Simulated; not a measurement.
Starting geometry of a relaxation of a model of amorphous Si$_{72}$O$_{150}$H$_{12}$, as a machine-learned potential (CHGNet) left it. It is a model cell: composition and starting density were chosen by hand, and all elements were melted together.

```
H2O25Si12
1.0
   15.08252     0.00000     0.00000
    0.00000    15.08252     0.00000
    0.00000     0.00000    15.08252
Si O H
72 150 12
Direct
  0.62804   0.51727   0.65640
  0.79709   0.04063   0.84569
  0.90455   0.60101   0.78855
  0.21342   0.69329   0.00197
  0.31088   0.74420   0.60930
  0.96249   0.53592   0.61096
  0.00181   0.81008   0.45460
  0.13576   0.46806   0.53988
  0.66353   0.77996   0.60558
  0.77708   0.51382   0.52906
  0.31827   0.86181   0.02718
  0.79594   0.85411   0.20436
  0.28499   0.50505   0.39098
  0.43941   0.30807   0.12173
  0.67379   0.19867   0.89975
  0.03698   0.88118   0.64734
  0.70037   0.57584   0.83731
  0.90428   0.42989   0.88102
  0.13939   0.03327   0.44129
  0.64287   0.16051   0.29942
  0.16375   0.57399   0.85389
  0.35771   0.94200   0.20342
  0.24688   0.33619   0.04866
  0.49155   0.65760   0.63525
  0.94328   0.08377   0.98732
  0.73546   0.37773   0.17571
  0.47755   0.97493   0.05321
  0.14094   0.21524   0.77850
  0.96313   0.95874   0.14027
  0.57110   0.64787   0.21694
  0.98053   0.36277   0.43281
  0.55001   0.45220   0.19509
  0.40260   0.98589   0.50455
  0.45052   0.21324   0.31356
  0.73364   0.62059   0.36013
  0.76494   0.00142   0.34221
  0.14697   0.51901   0.04197
  0.19757   0.82537   0.44378
  0.70917   0.74107   0.93328
  0.87445   0.48569   0.29412
  0.04187   0.82844   0.00103
  0.05398   0.30500   0.25551
  0.06183   0.98732   0.88127
  0.30736   0.27136   0.85936
  0.81796   0.75484   0.48384
  0.61864   0.82242   0.09603
  0.23241   0.91018   0.84230
  0.42679   0.64248   0.35644
  0.49630   0.31574   0.48978
  0.76741   0.49186   0.01654
  0.02224   0.44726   0.18578
  0.52436   0.01516   0.65215
  0.47639   0.46954   0.39069
  0.73958   0.92682   0.52030
  0.71977   0.19462   0.10598
  0.96504   0.24532   0.87857
  0.87653   0.74278   0.92606
  0.93788   0.02118   0.71800
  0.35976   0.92919   0.68418
  0.80654   0.29826   0.76954
  0.37278   0.83042   0.36445
  0.20776   0.39794   0.73348
  0.50832   0.37439   0.66697
  0.41250   0.53378   0.75762
  0.15740   0.73872   0.74120
  0.56983   0.20270   0.63750
  0.70842   0.93264   0.70466
  0.09250   0.06978   0.63374
  0.30921   0.08140   0.34877
  0.96959   0.97779   0.33952
  0.81649   0.31313   0.55080
  0.47527   0.17447   0.95659
  0.54327   0.40338   0.44408
  0.00980   0.29256   0.35618
  0.87166   0.02511   0.34586
  0.37207   0.06396   0.43679
  0.35358   0.16715   0.30199
  0.39730   0.68110   0.58364
  0.63331   0.53519   0.76435
  0.97592   0.35085   0.89939
  0.04101   0.03282   0.39740
  0.92551   0.73343   0.47633
  0.10221   0.77347   0.43046
  0.17734   0.93183   0.45617
  0.69674   0.22273   0.00415
  0.21236   0.50788   0.47377
  0.23777   0.64100   0.90673
  0.81795   0.57574   0.31140
  0.49641   0.40069   0.11558
  0.86561   0.02898   0.92939
  0.50538   0.11972   0.66355
  0.92203   0.69562   0.84232
  0.93666   0.05477   0.09199
  0.56763   0.91777   0.08133
  0.95599   0.43934   0.66013
  0.54865   0.57066   0.60374
  0.66404   0.67755   0.86089
  0.26153   0.90253   0.94564
  0.94629   0.77579   0.99818
  0.69878   0.06791   0.29007
  0.32916   0.52491   0.68731
  0.55677   0.23833   0.53451
  0.61976   0.99013   0.69556
  0.06404   0.54608   0.57110
  0.11041   0.53476   0.93981
  0.84449   0.06427   0.75109
  0.16131   0.99081   0.84547
  0.99859   0.02628   0.80585
  0.17211   0.26658   0.07305
  0.94243   0.91429   0.69329
  0.46584   0.26656   0.21935
  0.41916   0.89576   0.00548
  0.91824   0.43934   0.38339
  0.48825   0.45592   0.28362
  0.71505   0.10079   0.87568
  0.29974   0.75428   0.02685
  0.76799   0.10017   0.10915
  0.81883   0.86272   0.48573
  0.39807   0.89718   0.44482
  0.57581   0.55359   0.16196
  0.30478   0.00457   0.27246
  0.25305   0.78135   0.52581
  0.42719   0.74283   0.39411
  0.77263   0.40706   0.51976
  0.56666   0.73634   0.62249
  0.53522   0.14438   0.31620
  0.43223   0.99990   0.14913
  0.47030   0.44323   0.73990
  0.09805   0.41100   0.25729
  0.97860   0.34654   0.18013
  0.05865   0.49624   0.09830
  0.07108   0.39891   0.48379
  0.67219   0.17149   0.64517
  0.96840   0.87422   0.37356
  0.75885   0.90521   0.29262
  0.12489   0.75943   0.00162
  0.46268   0.63037   0.73688
  0.70451   0.52108   0.93083
  0.95518   0.51849   0.23091
  0.03976   0.88439   0.90843
  0.03435   0.89611   0.08581
  0.00458   0.97880   0.23685
  0.63833   0.39451   0.22058
  0.35777   0.82464   0.66285
  0.56629   0.19049   0.89931
  0.49330   0.57542   0.41089
  0.62931   0.17506   0.17589
  0.20760   0.09176   0.38204
  0.47555   0.23522   0.04762
  0.98302   0.08059   0.63981
  0.75154   0.72428   0.56771
  0.19184   0.61469   0.07294
  0.18911   0.42546   0.62700
  0.24930   0.46236   0.30142
  0.80930   0.30209   0.66103
  0.45910   0.95643   0.71385
  0.79086   0.81182   0.88989
  0.71884   0.55890   0.44817
  0.93349   0.18925   0.96767
  0.30221   0.94986   0.77167
  0.95083   0.51936   0.84140
  0.23287   0.19727   0.83230
  0.01346   0.86880   0.54399
  0.94308   0.60992   0.68887
  0.76603   0.27461   0.15975
  0.88818   0.23395   0.80276
  0.33572   0.32595   0.11224
  0.44377   0.26992   0.40601
  0.29235   0.89919   0.12654
  0.10908   0.96319   0.65832
  0.86791   0.91103   0.14794
  0.13771   0.14215   0.69862
  0.72214   0.41360   0.07365
  0.50329   0.99425   0.54619
  0.71464   0.84474   0.13536
  0.69338   0.82528   0.70124
  0.47078   0.65254   0.25722
  0.11454   0.22822   0.22043
  0.33540   0.98247   0.59154
  0.92123   0.31768   0.51419
  0.29969   0.34591   0.77381
  0.63574   0.78643   0.99339
  0.76879   0.96315   0.61931
  0.32543   0.60472   0.36530
  0.57920   0.73771   0.15312
  0.80858   0.41854   0.24188
  0.72564   0.54197   0.61972
  0.26451   0.81505   0.35891
  0.75098   0.94371   0.80863
  0.21986   0.44235   0.05403
  0.79606   0.69107   0.97998
  0.37411   0.44903   0.42192
  0.68954   0.23487   0.35366
  0.39562   0.20870   0.88874
  0.86041   0.45527   0.97564
  0.60576   0.41392   0.63750
  0.28236   0.32798   0.94600
  0.79745   0.58940   0.79262
  0.07649   0.78975   0.68897
  0.72531   0.00013   0.44413
  0.44417   0.35898   0.57834
  0.19777   0.81256   0.81025
  0.18832   0.48680   0.79463
  0.38548   0.53313   0.86131
  0.23602   0.70221   0.67595
  0.40318   0.86462   0.26539
  0.84289   0.76013   0.22668
  0.71616   0.26565   0.82474
  0.53340   0.27793   0.70744
  0.76506   0.23033   0.50673
  0.82802   0.39653   0.81088
  0.65171   0.86324   0.53548
  0.76936   0.71823   0.39398
  0.05695   0.20219   0.84500
  0.13031   0.08533   0.53519
  0.04375   0.05033   0.96600
  0.88075   0.54784   0.53845
  0.64918   0.64182   0.29457
  0.47943   0.06693   0.99187
  0.78393   0.56669   0.09226
  0.13377   0.31822   0.74521
  0.11674   0.65042   0.79076
  0.73335   0.23408   0.44412
  0.83234   0.09083   0.11662
  0.83374   0.73730   0.28665
  0.80038   0.62494   0.06907
  0.34589   0.57976   0.88300
  0.70769   0.18720   0.59108
  0.57199   0.20411   0.16358
  0.77639   0.87152   0.84863
  0.33922   0.48756   0.63576
  0.96351   0.38706   0.62260
  0.14900   0.24483   0.14326
  0.18741   0.44220   0.28652
```

Level of theory: PBE, scalar-relativistic without spin-orbit coupling (plane waves to 420 eV, PAW). Sampling: the zone centre alone; Fermi-Dirac width 0.02 eV; no spin polarisation. The cell may change its volume and shape.

Bonds are counted up to Si-Si 2.60 Å, Si-O 1.96 Å, Si-H 1.70 Å, O-O 1.58 Å, O-H 1.22 Å, H-H 0.90 Å. Two cations that share two anions don't count as bonded, nor two that share one unless they lie closer than Si-Si 2.38 Å.

What does the relaxation do?

The energy falls by 7 meV/atom in 21 steps, and the largest force component goes from 0.37 to 0.019 eV/Å. Self-consistency was reached. The volume changes by -1.5 %, to 3379.3 Å³ (the energy change holds a step of up to some meV/atom where a fresh plane-wave basis is taken at the new cell). Stress components of up to 0.0 GPa stay. Mean coordination at one set of cut-offs (metal atoms count anions alone where O, N, F or Cl are present): Si 4.00 to 4.00, O 2.00 to 2.00, H 1.00 to 1.00. A later run seeded with moments lost them.

Which 12 atoms move most, and how (Å, apart from the cell's own change and a common shift)?


| atom | dx | dy | dz |
|---|---|---|---|
| O154 | -0.19 | 0.48 | -0.22 |
| H229 | -0.05 | -0.20 | -0.41 |
| O197 | -0.36 | -0.08 | -0.12 |
| H231 | -0.07 | 0.38 | -0.02 |
| H226 | 0.08 | -0.13 | 0.34 |
| O109 | -0.16 | 0.21 | 0.07 |
| O144 | 0.13 | -0.02 | 0.24 |
| O195 | 0.11 | 0.24 | 0.04 |
| O100 | -0.21 | -0.12 | -0.10 |
| O175 | 0.03 | -0.25 | -0.05 |
| O167 | 0.00 | -0.17 | -0.19 |
| O122 | 0.04 | 0.20 | 0.15 |
